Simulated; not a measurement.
## InP: biaxial strain +0.83 %, plane normal [111], relaxed out of plane

Consider InP in the zinc blende structure (space group F-43m, No. 216; a = 5.960 Å). Axes: x, y, z lie along the cube axes.

The change: tensile biaxial strain of 0.83 % in the plane normal to [111], as in epitaxy on a mismatched substrate; the out-of-plane cell vector and the atoms relax.

All numbers come from plane-wave PAW DFT at the PBE level (unnamed code 420 eV), no spin-orbit coupling. Γ-centred 10×10×10 mesh, Fermi–Dirac width 0.05 eV.

```json
[
 {"quantity": "volume per atom", "base": "26.46 Å³", "changed": "26.78 Å³", "shift": "+0.32 Å³"},
 {"quantity": "space group", "base": "F-43m (No. 216)", "changed": "R3m (No. 160)", "shift": "–"},
 {"quantity": "shortest interatomic distance", "base": "4.877 bohr", "changed": "4.880 bohr", "shift": "+0.0037 bohr"},
 {"quantity": "energy relative to the base (free energy F)", "base": "0 meV/atom", "changed": "+1.4 meV/atom", "shift": "+1.4 meV/atom"},
 {"quantity": "pressure (mean of the normal stresses, compression positive)", "base": "0.00 GPa", "changed": "-0.69 GPa", "shift": "-0.69 GPa"},
 {"quantity": "band gap", "base": "0.44 eV", "changed": "0.33 eV", "shift": "-0.11 eV"},
 {"quantity": "gap character", "base": "direct at Γ", "changed": "direct at Γ", "shift": "–"},
 {"quantity": "electron mass", "base": "0.037 mₑ (at Γ)", "changed": "0.030 mₑ out of plane, 0.033 mₑ in plane (at Γ)", "shift": "–"},
 {"quantity": "valence-band top at Γ (three highest levels, from the VBM)", "base": "0.00, 0.00, 0.00 eV", "changed": "0.00, -0.07, -0.07 eV", "shift": "–"},
 {"quantity": "valley order (the lowest conduction-band minima on the path, energy above the VBM, named in the base's zone)", "base": "Γ 0.44 eV; L along ⟨111⟩ 1.38 eV; X along ⟨100⟩ 1.85 eV", "changed": "Γ 0.33 eV; L along [111] 1.21 eV; L along [1-1-1] 1.34 eV; X along [001] 1.81 eV", "shift": "–"},
 {"quantity": "out-of-plane strain", "base": "–", "changed": "-0.46 %", "shift": "–"},
 {"quantity": "ratio −ε⊥/ε∥", "base": "–", "changed": "0.55", "shift": "–"}
]
```

Cost of the whole job for the changed cell (relaxation, final SCF and bands): roughly 30 core-seconds.

Masses are band curvatures over ±0.01 Å⁻¹ around the edge. Stability against distortions was not tested. k-point labels follow each cell's own Brillouin zone.
